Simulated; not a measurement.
The starting structures come from a database of crystals and need not be the phases stable at ambient conditions.

By PBEsol, the system below comes out a metal.

Crystal: Co (Fm-3m, fcc (Cu type), not sure to be the ambient phase, 1 atom a cell, 10.8 Å³ an atom, -9 GPa at this level); planes in its conventional cell. The ferromagnetic order is imposed.

The numbers are results of PBEsol (plane waves, PAW), not measurements.

Ballistic conductance counts the channels of both spins, as a mean over 0.1 eV about the Fermi level; spin-orbit coupling is left out.

| plane | area (Å²) | G/A (10¹⁵ S/m²) |
|---|---|---|
| (111) | 5.3 | 1.6 |
| (001) | 6.2 | ___ |
| (110) | 8.7 | 1.6 |

Q: What belongs in the gaps?

A: 
- (001), G/A (10¹⁵ S/m²): 1.7
